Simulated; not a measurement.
Consider Cu₃SbS₄ (space group I-42m, No. 121; a = 5.340 Å, c = 10.635 Å). Axes: x, y, z lie along a, b, c of the conventional cell.

All numbers come from Kohn–Sham DFT with the PBEsol functional, run with PAW and 420 eV plane waves, no SOC.

Strains are applied to the cell and any free atomic positions relax; under biaxial strain the out-of-plane vector relaxes too.

One change was made to it. Results:

The pressure (mean of the normal stresses, compression positive) goes from zero to 0.8 GPa; the energy increases by 2.2 meV/atom; the volume per atom decreases by 0.19 Å³, from 18.95 Å³ to 18.76 Å³.

Problem. Name the change that was made.
(A) biaxial strain −0.75 %, plane normal [001], relaxed out of plane
(B) biaxial strain −1.50 %, plane normal [001], relaxed out of plane
(C) biaxial strain −2.25 %, plane normal [001], relaxed out of plane

Solution. B, biaxial strain −1.50 %, plane normal [001], relaxed out of plane. For comparison, the energy relative to the base in the other runs: biaxial strain −2.25 %, plane normal [001], relaxed out of plane gives +5.0 meV/atom; biaxial strain −0.75 %, plane normal [001], relaxed out of plane gives +0.5 meV/atom.

PBEsol leaves the base without a gap on the 12×12×12 mesh, though the real compound is a semiconductor. No phonon test of stability was made. The final runs are not spin-polarised.
